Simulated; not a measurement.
Base system: BeSe in the zinc blende structure (space group F-43m, No. 216; a = 5.129 Å).

The other end (x = 1) is BeS in the zinc blende structure (space group F-43m, No. 216): 14.15 Å³/atom, gap 2.91 eV.

Computed with DFT with PBEsol, PAW potentials and a 420 eV plane-wave cutoff, no SOC.

S replaces a fraction x of Se; each row is one arrangement (x, atoms in the cell, starting space group or random), fully relaxed.

One change was made to it. Results:

The valence-band top at Γ (three highest levels, from the VBM) goes from 0.00, 0.00, 0.00 eV to 0.00, -0.17, -0.17 eV; the band gap increases by 0.10 eV, from 2.47 eV to 2.57 eV; the gap character (in this cell's own zone, which can be folded) is indirect, Γ → X; the volume per atom shrinks by 1.85 Å³ to 15.01 Å³.

**Question.** Which of these changes matches the shifts?
A. x(S) = 0.667, 6 atoms, Imm2
B. x(S) = 0.25, 8 atoms, Cm
C. x(S) = 0.25, 8 atoms, Amm2

**Answer.** A, x(S) = 0.667, 6 atoms, Imm2. For comparison, the band gap in the other runs: x(S) = 0.25, 8 atoms, Amm2 gives 2.30 eV; x(S) = 0.25, 8 atoms, Cm gives 2.44 eV.

These are small ordered cells, not random alloys; other orderings at the same x differ. Stability against distortions was not tested. k-point labels follow each cell's own Brillouin zone.
